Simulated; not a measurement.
A structure of (InN)2/(CdO)2 wurtzite (11-20) superlattice on CdO (CdO held in this type, which need not be the stable form) off equilibrium:

```yaml
crystal:
  lattice:
    - [6.35655, 0.00000, 0.00000]
    - [0.00000, 5.79656, 0.00000]
    - [0.00000, 0.00000, 7.19663]
  atoms:
    - { symbol: In, position: [0.00000, 0.00000, 0.00000] }
    - { symbol: N, position: [0.00000, 0.37600, 0.00000] }
    - { symbol: In, position: [0.66667, 0.50000, 0.00000] }
    - { symbol: N, position: [0.66667, 0.87600, 0.00000] }
    - { symbol: In, position: [0.50000, 0.00000, 0.24502] }
    - { symbol: N, position: [0.50000, 0.37600, 0.24502] }
    - { symbol: In, position: [0.16667, 0.50000, 0.24502] }
    - { symbol: N, position: [0.16667, 0.87600, 0.24502] }
    - { symbol: Cd, position: [0.00000, 0.00000, 0.49502] }
    - { symbol: O, position: [0.00000, 0.37600, 0.49502] }
    - { symbol: Cd, position: [0.66667, 0.50000, 0.49502] }
    - { symbol: O, position: [0.66667, 0.87600, 0.49502] }
    - { symbol: Cd, position: [0.50000, 0.00000, 0.75000] }
    - { symbol: O, position: [0.50000, 0.37600, 0.75000] }
    - { symbol: Cd, position: [0.16667, 0.50000, 0.75000] }
    - { symbol: O, position: [0.16667, 0.87600, 0.75000] }
```

Level of theory: PBE (plane waves to 420 eV, PAW). Scalar-relativistic, without spin–orbit coupling. Its k-point mesh 5×5×5, Fermi–Dirac width 0.01 eV.

Problem. What forces act on the atoms (eV/Å, in the order given), and what is the pressure?

Solution. 
```json
[
 {"atom": "In1", "Fx": "-0.315", "Fy": "-0.109", "Fz": "0.047"},
 {"atom": "N2", "Fx": "-0.608", "Fy": "-0.166", "Fz": "0.195"},
 {"atom": "In3", "Fx": "0.315", "Fy": "-0.109", "Fz": "0.047"},
 {"atom": "N4", "Fx": "0.608", "Fy": "-0.166", "Fz": "0.195"},
 {"atom": "In5", "Fx": "-0.315", "Fy": "-0.109", "Fz": "-0.047"},
 {"atom": "N6", "Fx": "-0.608", "Fy": "-0.166", "Fz": "-0.195"},
 {"atom": "In7", "Fx": "0.315", "Fy": "-0.109", "Fz": "-0.047"},
 {"atom": "N8", "Fx": "0.608", "Fy": "-0.166", "Fz": "-0.195"},
 {"atom": "Cd9", "Fx": "0.082", "Fy": "-0.369", "Fz": "-0.108"},
 {"atom": "O10", "Fx": "0.386", "Fy": "0.644", "Fz": "-0.373"},
 {"atom": "Cd11", "Fx": "-0.082", "Fy": "-0.369", "Fz": "-0.108"},
 {"atom": "O12", "Fx": "-0.386", "Fy": "0.644", "Fz": "-0.373"},
 {"atom": "Cd13", "Fx": "0.082", "Fy": "-0.369", "Fz": "0.108"},
 {"atom": "O14", "Fx": "0.386", "Fy": "0.644", "Fz": "0.373"},
 {"atom": "Cd15", "Fx": "-0.082", "Fy": "-0.369", "Fz": "0.108"},
 {"atom": "O16", "Fx": "-0.386", "Fy": "0.644", "Fz": "0.373"}
]
```

Pressure: -0.67 GPa.
